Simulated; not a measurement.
L1₂ (Cu3Au-type) Pd3Fe, treated with PBEsol (plane waves, PAW).

Run with plane-wave cutoff 520 eV, 14×14×14 k mesh, Fermi–Dirac smearing 0.05 eV, spin-polarised with parallel moments, scalar-relativistic PAW data made under PBE.

Properties against volume:

```
V (Å³/atom)  P (GPa)  moment (μB per cell of 4 atoms)
-----------  -------  -------------------------------
13.168         14.46                             4.21
13.448          9.03                             4.23
13.728          4.22                             4.25
14.008         -0.03                             4.27
14.289         -3.78                             4.28
14.569         -7.10                             4.30
14.849        -10.03                             4.31
```
